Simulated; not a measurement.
The complex Mo vacancy + Mo vacancy in bcc Mo (the Mo site; Mo 2.74 Å away) and its isolated parts, neutral cells.

Calculation: PBE, PAW (plane waves to 420 eV). Details: 54-site cell; 4×4×4 shifted k-points; energies good to tenths of an eV; the relaxation kept the symmetry of the starting site.

| defect | charge | E_f, elements as references (eV) |
|---|---|---|
| Mo vacancy | 0 | 2.96 |
| Mo vacancy | 0 | 2.96 |
| Mo vacancy + Mo vacancy | 0 | 5.73 |

Binding energy, the parts less the complex: 2.96 + 2.96 − (5.73) = 0.19 eV, within the error of this cell, so no clear binding.
